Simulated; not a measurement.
For SrHfO₃ (I4/mcm, No. 140; start mp-3721; the high-temperature tetragonal phase; at room temperature SrHfO₃ is orthorhombic, Pnma), PBE (PAW) gives:

| Property | Value |
|---|---|
| lattice constant a | 5.789 Å |
| lattice parameter c | 8.350 Å |
| enthalpy of formation | -3.322 eV/atom |

Task: What does PBE-D4 (PAW) give for the same quantities?

Result: 
- lattice constant a: 5.757 Å (decreases by 0.6 %)
- lattice parameter c: 8.323 Å (decreases by 0.3 %)
- formation enthalpy: -3.424 eV/atom (moves by -0.102 eV/atom)

Changes are worked out from the printed values.

Unless a cell is named, each level is at its own relaxed cell (PBE 13.99, PBE-D4 13.79 Å³/atom).

Levels without +SOC leave out spin–orbit coupling, which shifts energies and cells of such heavy elements.

Caveats: the relaxation could not lower the start's symmetry, so the cell can be a saddle point above a distorted one (PBE, PBE-D4). In the PBE-D4 cell an interatomic distance lies near a switch of the dispersion term, which can move the relaxed cell. The program's density-functional and Hartree–Fock values are scalar-relativistic unless marked +SOC, with PAW data made under PBE.

A start named mp-… is a Materials Project structure.
